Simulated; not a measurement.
hcp Ti (0 0 1) on silicon (1 1 1) (film strained to the substrate, faces as cut)

A periodic stack without vacuum, hcp Ti (0 0 1) on silicon (1 1 1) (film strained to the substrate, faces as cut): substrate slab Si40, film Ti28, surface cells [[0, -2], [2, -2]] and [[-3, -1], [-2, -3]], film strained by -0.5 and -0.5 %, faces Si/Si and Ti/Ti as cut.

The start was prepared with a machine-learned potential, and the result is one local minimum, with the in-plane cell held and forces under 0.04 eV/Å; the film has left its bulk form: its layers are strongly buckled, and one Ti atom has sunk below the outermost Si atoms, which makes one of the gaps below negative.

Level of theory: PBE (plane waves to 420 eV, PAW). Scalar-relativistic, without spin–orbit coupling; the runs are not spin-polarised; PBE gaps are too small against experiment. Its k-point mesh 4×4×1, Fermi–Dirac width 0.05 eV.

- interface area = 51.8 Å²
- period = 25.16 Å
- gaps between the outermost planes at the two interfaces = -1.36 and 0.57 Å
- Si–Ti contacts across the interfaces within 1.22 times the sum of covalent radii = 43, mean 2.69 Å

```
CELL_PARAMETERS angstrom
      7.72569    -0.00181    -0.39437
      3.86330     6.69841    -0.21921
     -1.93574     1.03006    25.28928
ATOMIC_POSITIONS crystal
  Si 0.12660 0.04520 0.03817
  Si 0.75707 0.19438 0.03922
  Si 0.28839 0.56382 0.02906
  Si 0.61323 0.58305 0.02881
  Si 0.24682 0.06666 0.12751
  Si 0.75705 0.08739 0.12531
  Si 0.26233 0.57228 0.12144
  Si 0.74051 0.57796 0.12104
  Si 0.93220 0.73898 0.14718
  Si 0.43859 0.73204 0.15996
  Si 0.93260 0.24903 0.16077
  Si 0.43237 0.23580 0.15289
  Si 0.97788 0.72640 0.24335
  Si 0.48325 0.72159 0.25287
  Si 0.97899 0.23056 0.25368
  Si 0.48084 0.22227 0.24826
  Si 0.66010 0.38502 0.28425
  Si 0.16229 0.39351 0.27926
  Si 0.66768 0.88452 0.27981
  Si 0.15831 0.88690 0.27941
  Si 0.70598 0.37354 0.37893
  Si 0.20573 0.38171 0.37294
  Si 0.71724 0.87052 0.37439
  Si 0.20401 0.87071 0.37331
  Si 0.38592 0.03824 0.39821
  Si 0.89540 0.03381 0.40863
  Si 0.38437 0.53967 0.40949
  Si 0.89427 0.53380 0.40723
  Si 0.42389 0.02973 0.49091
  Si 0.94575 0.01404 0.50293
  Si 0.41876 0.53132 0.50417
  Si 0.94407 0.52316 0.50189
  Si 0.11125 0.68866 0.54481
  Si 0.61559 0.68405 0.52573
  Si 0.11635 0.18708 0.53572
  Si 0.61856 0.18709 0.52765
  Si 0.07129 0.72435 0.64318
  Si 0.67609 0.64959 0.61907
  Si 0.18802 0.15191 0.63768
  Si 0.70317 0.14981 0.62092
  Ti 0.01709 0.03952 0.69829
  Ti 0.70993 0.89571 0.68422
  Ti 0.00093 0.46764 0.69035
  Ti 0.38761 0.77365 0.67986
  Ti 0.70860 0.40207 0.68754
  Ti 0.38452 0.36187 0.67180
  Ti 0.48396 0.00650 0.58903
  Ti 0.73715 0.07173 0.77456
  Ti 0.34952 0.11763 0.74033
  Ti 0.70343 0.71897 0.77039
  Ti 0.29263 0.90932 0.80868
  Ti 0.51711 0.47950 0.77490
  Ti 0.08260 0.70492 0.75161
  Ti 0.95995 0.28214 0.78682
  Ti 0.02889 0.82256 0.86083
  Ti 0.58219 0.03509 0.86682
  Ti 0.86296 0.56388 0.86838
  Ti 0.48362 0.60257 0.87670
  Ti 0.80752 0.21494 0.87831
  Ti 0.25186 0.39828 0.82851
  Ti 0.20485 0.15338 0.90059
  Ti 0.89339 0.93781 0.96349
  Ti 0.37813 0.14500 0.00617
  Ti 0.63837 0.77685 0.94959
  Ti 0.27891 0.81892 0.96061
  Ti 0.54007 0.32721 0.95229
  Ti 0.14855 0.51452 0.93963
  Ti 0.92318 0.35060 0.97200
```
